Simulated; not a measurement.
# OH on the (10-10) surface of alpha quartz (every outer O closed by H; a constructed slab, bottom: O), one in a cell of 28 Å², started at the site 'over H at depth 0.9 Å'

Host crystal: alpha quartz, with a band gap (PBE, scalar-relativistic without spin-orbit coupling).

Computed with r2SCAN, at the PBE geometry and the start's symmetry (plane waves to 500 eV, PAW).

Model: 29-atom slab, 12.2 Å thick at the start with caps and adatoms under the adsorbate (thin: gaps and levels are the slab's own), 4x4x1 mesh, Fermi-Dirac 0.01 eV, dipole correction, single point; no symmetry held, on the structure that PBE left; spin-polarised, ending with about 1.0 μB a cell; orders that need a larger cell were not tried, no spin-orbit, no U, no dispersion correction. The program's check for a lower electronic state was not made. At the end the adsorbate's O has taken an H from a surface OH (O–H 1.00 Å); the water so formed stays at the surface, its O 2.29 Å from the surface O that lost the H and carries most of the spin. In PBE it is, or lies within 0.03 eV of, the lowest of the starts that converged; the order may differ at this level.

```json
{
 "energy of the end state, in which the adsorbate took H from the surface and stays on it as H2O, against H2O(g) − ½ H2(g) at the same level": "2.51 eV",
 "gap_of_the_slab_on_its_k_mesh": "2.22 eV",
 "highest_filled_level_below_the_top_vacuum_level": "7.34 eV",
 "change_of_the_step_from_the_bottom_to_the_top_vacuum_level_against_the_clean_slab": "0.21 eV",
 "height of the binding atom over the mean of the host atoms within 0.3 Å of the top one (the transferred H not counted as host)": "110.2 pm",
 "magnetic_moment_of_the_cell": "1.00 μB",
 "caution": "the clean host was not checked against rearrangement in a larger or rattled cell",
 "note": "in the relaxation the adsorbate left its starting site by 1.0 Å",
 "cost": "roughly 12 core-minutes"
}
```

A negative adsorption energy means that the adsorbate is more stable on the surface than in its reference.
